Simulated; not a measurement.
# What one layer a cell, next layer shifted by [1/2, 1/2], start I4/mmm does to SnO

Consider SnO in the litharge type structure (space group P4/nmm, No. 129; a = 3.793 Å, c = 4.764 Å; layered, stacked along the Cartesian z axis).

One thing is altered: the layers are restacked (one layer a cell, next layer shifted by [1/2, 1/2], start I4/mmm; a/√3 is a third of the long diagonal of a hexagonal layer's cell, and shifts in brackets are in units of the in-plane vectors) and relaxed.

Method: plane-wave PAW DFT at the r2SCAN+rVV10 level (unnamed code 500 eV), spin-orbit coupling left out. Settings: 12×12×12 k-points, 0.05 eV Fermi–Dirac smearing, for the changed cell.

| quantity | base | changed | shift |
|---|---|---|---|
| shortest interatomic distance | 221.6 pm | 221.4 pm | -0.2 pm |
| energy relative to the base (σ→0) (to 0.01 eV only: unlike meshes or grids) | 0.00 eV/atom | +0.09 eV/atom | +0.09 eV/atom |
| band gap | 0.01 eV (all but closed) | 2.57 eV | – |
| gap character (in this cell's own zone, which can be folded) | – | indirect, k = (0, 0, 0.167) in the run's primitive reciprocal basis → k = (1/4, -1/4, 1/4) in the run's primitive reciprocal basis | – |
| gap between layers | – | 4.67 Å | – |
| layer repeat distance | – | 7.02 Å | – |

Stability against distortions was not tested. All final runs are without spin polarisation. A zero or small gap of SnO can be the functional's error rather than a property of the material. Labels are those of the standard path for the cell's own space group.
